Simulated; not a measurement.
Bader charge (e) of the atoms of the slab's upper half, from the top down, for a constructed model of the (0001) surface of hcp Re, a pseudomorphic layer of Mn in the host's stacking (bottom of the slab: a bare face, its two planes held).

Method: PBE (plane waves to 420 eV, PAW).

Model: 7-atom slab, 13.8 Å thick at the start, 15x15x1 mesh, Fermi-Dirac 0.1 eV, dipole correction, 2 atoms held, the rest relaxed; held to the start's symmetry, so lower structures may exist; spin-polarised, ending with about 3.7 μB a cell; orders that need a larger cell were not tried, no spin-orbit, no U. It is one candidate, not shown to be the stable structure of the face.

```json
[
 {"atom": "Mn7", "depth (Å)": "0.00", "Bader charge (e)": "0.16"},
 {"atom": "Re6", "depth (Å)": "2.19", "Bader charge (e)": "-0.18"},
 {"atom": "Re5", "depth (Å)": "4.36", "Bader charge (e)": "0.02"},
 {"atom": "Re4", "depth (Å)": "6.65", "Bader charge (e)": "0.00"}
]
```
